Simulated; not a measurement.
# (CdSe)n/(MgTe)m (0001) superlattices, wurtzite type

Atoms and period relaxed at a fixed in-plane lattice; gaps on the mesh and listed points. Materials are held in the type named, stable or not.

Calculation: PBE (plane waves to 420 eV, PAW). No spin–orbit coupling; with elements this heavy it can move edges by tenths of an eV.

```csv
n/m,in-plane lattice,period (Å),PBE gap (eV)
6/6,CdSe,___,0.34
8/10,CdSe,67.56,0.30
10/6,CdSe,59.11,0.19
3/17,MgTe,73.94,0.92
11/7,MgTe,63.84,0.33
```

**Question.** Complete the blanks.

**Answer.** 
- 6/6, period (Å): 44.80
